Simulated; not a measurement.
Several settings converged on Rh (Fm-3m, 1 atom in the cell)

```yaml
crystal:
  lattice:
    - [0.00000, 1.90950, 1.90950]
    - [1.90950, 0.00000, 1.90950]
    - [1.90950, 1.90950, 0.00000]
  atoms:
    - { symbol: Rh, position: [0.00000, 0.00000, 0.00000] }
```

Base method: PBE (plane waves, PAW).

Base settings: basis.ecutwfc = 420 eV; kpoints.mp_grid.grid = 15 15 15; hamiltonian.xc = pbe; hamiltonian.pseudopotentials = {kind: paw} (the program's default PAW files); scf.occupations.method = fermi_dirac; scf.occupations.width = 0.1 eV.

The count of work is k-points × plane waves × bands × iterations; it is no time. Core times come from one kind of shared machine, to one figure; runs under 30 s give none.

**The q mesh of the phonons**

In this ladder: kpoints.mp_grid.grid = 12 12 12; phonons.method = dfpt.

Only quantities that move along the ladder and can be compared are tabulated.

Thermal sums run over frequencies interpolated from this q mesh.

| phonons.qmesh | zero-point energy (meV/atom) | vibrational free energy at 300 K (meV/atom) | core time / last (rough) |
|---|---|---|---|
| 2 2 2 | 31.74 | -16.02 | – |
| 3 3 3 | 30.87 | -17.94 | 0.2 |
| 4 4 4 | 32.12 | -14.97 | 0.3 |
| 6 6 6 | 32.24 | -14.09 | 1 |

Coarsest phonons.qmesh that holds the vibrational free energy at 300 K within 1 meV/atom: not settled: the last two steps still differ by 0.88 meV/atom, over half the tolerance, so the ladder does not show it.

Coarsest phonons.qmesh that holds the zero-point energy within 1 meV/atom of the last step, with all finer ones: 4 4 4, at about 0.3 of the last step's time; the step before is off by 1.4 meV/atom.

**The size of a vacancy's supercell**

On Rh (Fm-3m, 2 atoms in the cell), and larger cells.

Steps: 2 x 1 x 1 supercell, one Rh atom taken out, nothing relaxed; 2 x 2 x 1 supercell, one Rh atom taken out, nothing relaxed; and so on, with the mesh thinned in proportion.

Only quantities that move along the ladder and can be compared are tabulated.

```tsv
atoms	unrelaxed vacancy energy (eV)	count of work / last
2	1.775	0.28
4	2.065	0.59
8	1.931	0.25
12	1.905	1.8
27	2.076	1.0
```

Smallest size that holds the unrelaxed vacancy energy within 0.1 eV: not settled: the last two steps still differ by 0.17 eV, over half the tolerance, so the ladder does not show it.

On the base run: the starting cell has typed, rounded lattice constants, without a prior relaxation at this level. Its lattice was rescaled by up to half a per cent. Spin polarisation is off.

Left out of this page: 1 run of the series outside the window shown, repeating another row's setting, or not comparable.

Keys are those of the program.
